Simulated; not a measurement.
## A computed series for K2Se: response to strain

Start from K$_{2}$Se in the anti-fluorite structure (space group Fm-3m, No. 225; a = 7.6097 Å). Axes: x, y, z lie along the cube axes.

Strains are applied to the cell and any free atomic positions relax; under biaxial strain the out-of-plane vector relaxes too.

Method: PBEsol (PAW, no SOC).

Notes on the quantities. energy relative to the base: free energy F.

| variant | out-of-plane strain | energy relative to the base | shortest interatomic distance | smallest direct gap |
|---|---|---|---|---|
| base | – | 0 meV/atom | 3.295 Å | 2.27 eV |
| biaxial strain −2.50 %, plane normal [111], relaxed out of plane | +2.26 % | +4.5 meV/atom | 3.244 Å | 2.31 eV |
| biaxial strain −1.67 %, plane normal [111], relaxed out of plane | +1.51 % | +2.0 meV/atom | 3.260 Å | 2.30 eV |
| biaxial strain −1.25 %, plane normal [111], relaxed out of plane | +1.13 % | +1.1 meV/atom | 3.269 Å | 2.29 eV |
| biaxial strain −0.83 %, plane normal [111], relaxed out of plane | +0.73 % | +0.5 meV/atom | 3.278 Å | 2.29 eV |
| biaxial strain −0.42 %, plane normal [111], relaxed out of plane | +0.39 % | +0.1 meV/atom | 3.286 Å | 2.28 eV |
| biaxial strain +0.83 %, plane normal [111], relaxed out of plane | -0.67 % | +0.4 meV/atom | 3.285 Å | 2.22 eV |
| biaxial strain +1.25 %, plane normal [111], relaxed out of plane | -1.00 % | +1.0 meV/atom | 3.280 Å | 2.20 eV |
| biaxial strain +1.67 %, plane normal [111], relaxed out of plane | -1.36 % | +1.8 meV/atom | 3.274 Å | 2.17 eV |
| biaxial strain +2.08 %, plane normal [111], relaxed out of plane | -1.70 % | +2.8 meV/atom | 3.269 Å | 2.15 eV |

Stability against distortions was not tested.
